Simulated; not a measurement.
A run: Au with a change (tensor shear ε_xy = +0.29 %); the program, PBE, PAW, cutoff 420 eV, scalar-relativistic without spin-orbit coupling.

Input:

Input:
```yaml
crystal:
  lattice:
    - [0.006028931, 2.0789417282, 2.0789417282]
    - [2.0789417282, 0.006028931, 2.0789417282]
    - [2.0849706592, 2.0849706592, 0]
  atoms:
    - { symbol: Au, position: [0, 0, 0] }
basis: { ecutwfc: 420, ecutrho_ratio: 4, xc_grid: 2, fft_grid_basis: typed }
kpoints: { mp_grid: { grid: [27, 27, 27] } }
hamiltonian:
  xc: pbe
  dispersion: none
  pseudopotentials: { kind: paw }
scf: { occupations: { method: fermi_dirac, width: 0.1 }, convergence: { dr2_threshold: 0.0000000001 } }
relax: { f_tol: 0.005, max_steps: 50 }
output: { forces: true, stress: true }
checkpoint: { write: state.ck, write_every: 1000 }
```

Output (explanatory and most iteration lines left out):

```
Relaxation: its limit of steps is 50 (relax.max_steps)
Pseudopotential: Au, paw, valence charge 19
Crystal: 1 atoms, lattice volume = 17.970 Å³
Basis set: ecut = 420 eV, 339 PW (Γ), exchange–correlation on 40×40×40 points (8 copies of the dense FFT grid, shifted against one another)
Bands: 14, of which v1, the nominal top of the filled ones, is band 10 counted from 1 (9 counted from 0)
Symmetry: 8 space group operations
Space group: Immm (ITA 71), of the structure as read, at distance tolerance 2.6e-5 Å
k-points: 2744 of 19683
Functional: x = pbe(κ = 0.804, μ = 0.2195149727645171), c = pbe(β = 0.06672455060314922)
SCF iter   1: F=—  HF=-13149.331637 eV  |F-HF|=—  |Δ(HF+E_count)|=         —  Δρ=1.46e-3  dr2=6.13e-5  ethr=1.77e-3  ⟨swp⟩=4.7  Hψ=193642  notcnv=0
SCF iter   2: F=—  HF=-13149.332030 eV  |F-HF|=—  |Δ(HF+E_count)|=   3.93e-4  Δρ=8.19e-4  dr2=2.19e-5  ethr=3.22e-7  ⟨swp⟩=2.3  Hψ=86656  notcnv=0
SCF 1 converged in 7 iterations: F = -13149.332116 eV  dr2 = 2.02e-12
relax step   1: F+E_penalty+E_count = -13149.33211574 eV  Δ(F+E_penalty+E_count) = +0.000e0 eV  max|allowed force component| = 0.000e0 eV/Å  Δτ_max = 0.0000 Å  (7 SCF iters, accepted)
SCF converged after 7 iterations
Free energy (F): -13149.332116 eV
Internal energy: -13149.321853 eV  (E = F + TS)
E sigma→0 (E₀):  -13149.326985 eV
Entropy (-TS):   -0.010262 eV (-10.262 meV/atom)
Fermi energy:    19.232405 eV
--- Forces (eV/Å), atoms counted from 1 ---
  atom   1  Au     0.00000000     0.00000000    -0.00000000
--- Stress (GPa, compression-positive) ---
        0.006317      -0.115965       0.000000
       -0.115965       0.006317      -0.000000
        0.000000      -0.000000       0.000491
  P = ⅓ Tr σ = 0.0044 GPa (0.044 kbar)
--- Relaxed structure (1 steps of the walk, 1 accepted, 0 SCFs on fresh bases) ---
  atoms:
    - { symbol: Au, position: [0.0, 0.0, 0.0] }
```

The cells carry an imposed strain or load. Stability against distortions was not tested. The cell was made from Au in the fcc (Cu type) structure (space group Fm-3m, No. 225) by this change: tensor shear ε_xy = +0.29 %.
